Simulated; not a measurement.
The starting structures come from a database of crystals and need not be the phases stable at ambient conditions.

 Where the default PAW files enter, the runs use the earlier of the program's two default sets.

## Evanescent states of IrF3 (R-3c, not sure to be the ambient phase, 8 atoms a cell, 12.2 Å³ an atom, -2 GPa at this level) along the normal of (101)

Calculation: r2SCAN (plane waves, PAW).

No gap correction and no spin-orbit coupling.

Energies count from the valence-band top; κ is the least over a 8×6 mesh across the current.

```json
[
 {"E (eV)": "0.04", "κ (1/Å)": "0.166", "where": "Γ"},
 {"E (eV)": "0.14", "κ (1/Å)": "0.283", "where": "Γ"},
 {"E (eV)": "0.23", "κ (1/Å)": "0.361", "where": "Γ"},
 {"E (eV)": "0.32", "κ (1/Å)": "0.395", "where": "off Γ"},
 {"E (eV)": "0.41", "κ (1/Å)": "(withheld)", "where": "off Γ"},
 {"E (eV)": "0.49", "κ (1/Å)": "(withheld)", "where": "off Γ"},
 {"E (eV)": "0.58", "κ (1/Å)": "(withheld)", "where": "off Γ"},
 {"E (eV)": "0.68", "κ (1/Å)": "(withheld)", "where": "off Γ"},
 {"E (eV)": "0.77", "κ (1/Å)": "(withheld)", "where": "off Γ"},
 {"E (eV)": "0.85", "κ (1/Å)": "(withheld)", "where": "off Γ"},
 {"E (eV)": "0.94", "κ (1/Å)": "(withheld)", "where": "Γ"},
 {"E (eV)": "1.03", "κ (1/Å)": "(withheld)", "where": "Γ"},
 {"E (eV)": "1.12", "κ (1/Å)": "(withheld)", "where": "Γ"},
 {"E (eV)": "1.22", "κ (1/Å)": "(withheld)", "where": "Γ"},
 {"E (eV)": "1.30", "κ (1/Å)": "0.371", "where": "off Γ"},
 {"E (eV)": "1.40", "κ (1/Å)": "0.339", "where": "off Γ"},
 {"E (eV)": "1.49", "κ (1/Å)": "0.298", "where": "off Γ"},
 {"E (eV)": "1.57", "κ (1/Å)": "0.213", "where": "off Γ"}
]
```

**Question.** Fill in the missing entries.

**Answer.** 
- 0.41, κ (1/Å): 0.407
- 0.49, κ (1/Å): 0.417
- 0.58, κ (1/Å): 0.425
- 0.68, κ (1/Å): 0.430
- 0.77, κ (1/Å): 0.433
- 0.85, κ (1/Å): 0.435
- 0.94, κ (1/Å): 0.428
- 1.03, κ (1/Å): 0.418
- 1.12, κ (1/Å): 0.407
- 1.22, κ (1/Å): 0.393
